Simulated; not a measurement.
Defect calculation: extra hole seeded on O in rutile GeO2

These are PBE, PAW (plane waves to 420 eV) values and carry that method's errors. Cell and caveats: 72-site cell; Γ-point k-points; start: hole seeded on O; zone-centre errors of half an eV possible; relaxed from one start, so a lower configuration may exist.

Neighbours after relaxation, in Å: of the O atom: Ge 1.90, Ge 1.90, Ge 1.95, O 2.45.

| charge | moment (μB) | largest move off a lattice site (Å) |
|---|---|---|
| +1 | 0.9 | 0.00 |

In this PBE run the carrier isn't trapped on one atom: none holds more than 0.02 μB. PBE's self-interaction error favours spread-out holes, so this doesn't show that holes stay free in real GeO2.

All states together cost about 7 core-minutes (a rough figure).
